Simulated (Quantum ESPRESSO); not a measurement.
Worked example: self-consistent single point of CuSi2P3 (P3m1, 6 atoms in the cell) in Quantum ESPRESSO

Computed with PBEsol, PseudoDojo standard norm-conserving (PBESOL) pseudopotentials (plane waves; Quantum ESPRESSO).

Input as run:

```fortran
&CONTROL
 calculation = 'scf'
 outdir = './tmp/'
 pseudo_dir = './'
 tprnfor = .true.
 tstress = .true.
/
&SYSTEM
 ibrav = 0
 celldm(1) = 7.0524388398
 nat = 6
 ntyp = 3
 ecutwfc = 95
 occupations = 'smearing'
 smearing = 'marzari-vanderbilt'
 degauss = 0.0099958
/
&ELECTRONS
 conv_thr = 1e-10
/
ATOMIC_SPECIES
Si    28.0850  Si.upf
Cu    63.5460  Cu.upf
P     30.9738  P.upf
ATOMIC_POSITIONS {angstrom}
Si    1.8659949577    1.0773326911    0.7569188367
Si    0.0000000000    0.0000000000    3.9322346960
Cu    0.0000000000    2.1546653822    6.6959742343
P     0.0000000000    2.1546653822    9.0104323361
P     1.8659949577    1.0773326911    3.0407585676
P     0.0000000000    0.0000000000    6.0916929736
K_POINTS {automatic}
8 8 3  0 0 0
CELL_PARAMETERS {alat}
   1.0000000000     0.0000000000     0.0000000000
  -0.5000000000     0.8660254038     0.0000000000
   0.0000000000     0.0000000000     2.4345108658
```

Output, abridged:

```
     Message from routine setup:
     using ibrav=0 with symmetry is DISCOURAGED, use correct ibrav instead
     G-vector sticks info
     --------------------
     sticks:   dense  smooth     PW     G-vecs:    dense   smooth      PW
     Sum        1285    1285    367                92507    92507   13791

     bravais-lattice index     =            0
     lattice parameter (alat)  =       7.0524  a.u.
     unit-cell volume          =     739.5377 (a.u.)^3
     number of atoms/cell      =            6
     number of atomic types    =            3
     number of electrons       =        42.00
     number of Kohn-Sham states=           25
     kinetic-energy cutoff     =      95.0000  Ry
     charge density cutoff     =     380.0000  Ry
     scf convergence threshold =      1.0E-10
     mixing beta               =       0.7000
     number of iterations used =            8  plain     mixing
     Exchange-correlation= PBESOL
                           (   1   4  10   8   0   0   0)

     crystal axes: (cart. coord. in units of alat)
               a(1) = (   1.000000   0.000000   0.000000 )
               a(2) = (  -0.500000   0.866025   0.000000 )
               a(3) = (   0.000000   0.000000   2.434511 )

     reciprocal axes: (cart. coord. in units 2 pi/alat)
               b(1) = (  1.000000  0.577350 -0.000000 )
               b(2) = (  0.000000  1.154701  0.000000 )
               b(3) = (  0.000000 -0.000000  0.410760 )

     ./Si.upf
     Pseudo is Norm-conserving + core correction, Zval =  4.0
     Using radial grid of 1510 points,  6 beta functions with:

     ./Cu.upf
     Pseudo is Norm-conserving + core correction, Zval = 19.0
     Using radial grid of 1492 points,  6 beta functions with:

     ./P.upf
     Pseudo is Norm-conserving + core correction, Zval =  5.0
     Using radial grid of 1298 points,  6 beta functions with:

     atomic species   valence    mass     pseudopotential
     Si                4.00    28.08500     Si( 1.00)
     Cu               19.00    63.54600     Cu( 1.00)
     P                 5.00    30.97380     P ( 1.00)

      6 Sym. Ops. (no inversion) found

   Cartesian axes

     site n.     atom                  positions (alat units)
         1        Si     tau(   1) = (   0.5000000   0.2886751   0.2028191  )
         2        Si     tau(   2) = (   0.0000000   0.0000000   1.0536563  )
         3        Cu     tau(   3) = (   0.0000000   0.5773503   1.7942102  )
         4        P      tau(   4) = (   0.0000000   0.5773503   2.4143775  )
         5        P      tau(   5) = (   0.5000000   0.2886751   0.8147821  )
         6        P      tau(   6) = (   0.0000000   0.0000000   1.6322908  )

     number of k points=    25  Marzari-Vanderbilt smearing, width (Ry)=  0.0100
                       cart. coord. in units 2pi/alat
        k(    1) = (   0.0000000   0.0000000   0.0000000), wk =   0.0104167
        k(    2) = (   0.0000000   0.0000000   0.1369200), wk =   0.0208333
        k(    3) = (   0.0000000   0.1443376   0.0000000), wk =   0.0625000
   [... 22 lines left out ...]

     Dense  grid:    92507 G-vectors     FFT dimensions: (  45,  45, 108)

     Initial potential from superposition of free atoms

     starting charge      41.9981, renormalised to      42.0000

     Self-consistent Calculation

     iteration #  1     ecut=    95.00 Ry     beta= 0.70
     Davidson diagonalization with overlap
     ethr =  1.00E-02,  avg # of iterations =  3.9

     total energy              =    -436.79431843 Ry
     estimated scf accuracy    <       0.93066522 Ry

     iteration #  2     ecut=    95.00 Ry     beta= 0.70
     Davidson diagonalization with overlap
     ethr =  2.22E-03,  avg # of iterations =  3.0

     total energy              =    -437.01117393 Ry
     estimated scf accuracy    <       3.10712513 Ry

     iteration #  3     ecut=    95.00 Ry     beta= 0.70
     Davidson diagonalization with overlap
     ethr =  2.22E-03,  avg # of iterations =  3.0

     total energy              =    -437.15556008 Ry
     estimated scf accuracy    <       1.71554491 Ry

   [... 11 blocks of this kind left out ...]

     iteration # 15     ecut=    95.00 Ry     beta= 0.70
     Davidson diagonalization with overlap
     ethr =  5.80E-12,  avg # of iterations =  2.0

     total energy              =    -437.39474311 Ry
     estimated scf accuracy    <          2.5E-10 Ry

     iteration # 16     ecut=    95.00 Ry     beta= 0.70
     Davidson diagonalization with overlap
     ethr =  5.86E-13,  avg # of iterations =  4.2

     End of self-consistent calculation

          k = 0.0000 0.0000 0.0000 ( 11549 PWs)   bands (ev):

  -104.2756 -61.8423 -61.8423 -61.8251  -6.2461  -5.1025  -3.3238   0.7767
     2.2843   4.2136   4.2136   4.6358   4.9901   4.9901   5.2959   5.2959
     5.8117   5.8117   7.8168   8.1285   8.6620   9.1718   9.1718   9.9386
     9.9386

          k = 0.0000 0.0000 0.1369 ( 11447 PWs)   bands (ev):

  -104.2756 -61.8423 -61.8423 -61.8251  -6.2051  -5.2352  -3.0950   0.1507
     3.1379   4.2195   4.2195   4.6124   4.9644   4.9644   5.2980   5.2980
     5.8433   5.8433   6.9100   8.1518   8.7550   9.0067   9.0067  10.1423
    10.1423

   [... 23 blocks of this kind left out ...]

     the Fermi energy is     8.5108 ev

!    total energy              =    -437.39474311 Ry
     estimated scf accuracy    <          7.8E-11 Ry
     smearing contrib. (-TS)   =      -0.00050231 Ry
     internal energy E=F+TS    =    -437.39424081 Ry

     The total energy is F=E-TS. E is the sum of the following terms:
     one-electron contribution =    -438.11103506 Ry
     hartree contribution      =     235.16681924 Ry
     xc contribution           =     -64.59073152 Ry
     ewald contribution        =    -169.85929346 Ry

     convergence has been achieved in  16 iterations

     Forces acting on atoms (cartesian axes, Ry/au):

     atom    1 type  1   force =     0.00000000   -0.00000000    0.00033115
     atom    2 type  1   force =     0.00000000   -0.00000000   -0.00544560
     atom    3 type  2   force =     0.00000000    0.00000000   -0.00138186
     atom    4 type  3   force =     0.00000000    0.00000000   -0.00891144
     atom    5 type  3   force =     0.00000000    0.00000000    0.00078372
     atom    6 type  3   force =     0.00000000   -0.00000000    0.01462402

     Total force =     0.018043     Total SCF correction =     0.000059

          total   stress  (Ry/bohr**3)                   (kbar)     P=      -23.31
  -0.00016410   0.00000000   0.00000000          -24.14        0.00        0.00
   0.00000000  -0.00016410   0.00000000            0.00      -24.14        0.00
   0.00000000   0.00000000  -0.00014717            0.00        0.00      -21.65

   JOB DONE.
```

The run converged in 16 iterations.

The starting cell comes from a database of computed structures (which also holds hypothetical and non-ambient phases and stackings), without a prior relaxation at this level. Spin polarisation is off. The run gives no clean gap (levels at the Fermi energy touch, overlap or are partly filled at this smearing), which alone does not show that the compound is a metal.

Cost on one core of a shared machine: roughly 4 min.
